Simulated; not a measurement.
# How a calculation on ZrRu (Pm-3m, 2 atoms in the cell) responds to its settings

ZrRu is modelled in the cubic space group Pm-3m (No. 221), the CsCl type structure, Pearson symbol cP2. Conventional cell: a = b = c = 3.250 Å, α = β = γ = 90.00°. Ru on 1a sees 8 Zr at 2.815 Å and 6 Ru at 3.250 Å. Zr on 1b sees 8 Ru at 2.815 Å and 6 Zr at 3.250 Å. (Neighbours: up to the widest gap in distance over summed covalent radii, below 1.35, at either atom.)

Base run A: r2SCAN, default PAW files made with PBE, self-consistent single point.

Its settings: basis.ecutwfc = 500 eV; kpoints.mp_grid.grid = 13 13 13; hamiltonian.xc = r2scan; hamiltonian.pseudopotentials = {kind: paw} (the program's default PAW files); scf.occupations.method = gaussian; scf.occupations.width = 0.136 eV.

The starting cell comes from a database of published, mostly measured structures (it also holds non-ambient and calculated ones), without a prior relaxation at this level. Spin polarisation is off. The program's pressure includes its estimate of the finite-basis (Pulay) stress.

ΔF is the free energy per atom less that of run A. 

```
run  scf.occupations.width, scf.occupations.method  ΔF (meV/atom)  pressure (GPa)  TS (meV/atom)
---  ---------------------------------------------  -------------  --------------  -------------
A                               0.136 eV, gaussian           0.00            1.68            1.8
B                                0.05 eV, gaussian           0.61            1.60            0.1
C                                 0.3 eV, gaussian           -4.5            1.73           12.6
D                              0.1 eV, fermi_dirac           -3.0            1.72            9.1
E                              0.2 eV, fermi_dirac          -19.2            1.83           48.5
F                       0.05 eV, methfessel_paxton           0.68            1.58           -0.1
G                        0.3 eV, methfessel_paxton           1.90            1.69           -2.1
H                                     0.2 eV, cold           1.04            1.73           -0.6
I                                     0.3 eV, cold           1.24            1.74           -0.3
J                             default, tetrahedron           1.58            1.96            0.0
```

Run I against A: The free energy rises by 1.2 meV/atom and the pressure hardly changes (1.68 to 1.74 GPa).

Run E against A: The free energy falls by 19.2 meV/atom and the pressure goes from 1.68 to 1.83 GPa.

Run G against A: The free energy rises by 1.9 meV/atom and the pressure moves little (1.68 to 1.69 GPa).

Keys are those of the program.
